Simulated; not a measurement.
O vacancy in metastable alpha Ga2O3 (start: the O site; 120-site cell, 2×2×2 Γ-centred sampling), Ga-rich (Δμ(O) = -2.99 eV; only phases computed here count, gases as isolated molecules at 0 K). The numbers are results of PBE, PAW (plane waves to 420 eV), not measurements. In charge state 0 (not spin-polarised) the formation energy is 1.51 eV. The crystal has 5.96 × 10^22 O sites per cm³. Reference phases: O2 molecule in a box.

Task: Estimate the equilibrium concentration of the neutral vacancy alone (charged ones, which depend on the Fermi level, come on top) at 1100 K in the dilute limit, leaving out vibrational entropy and degeneracy.

Result: kT = 0.0948 eV; c = N exp(−E_f / kT) = 5.96 × 10^22 × exp(−15.9) ≈ 7 × 10^15 cm^-3. An error of 0.2 eV in E_f moves this by a factor of 8.
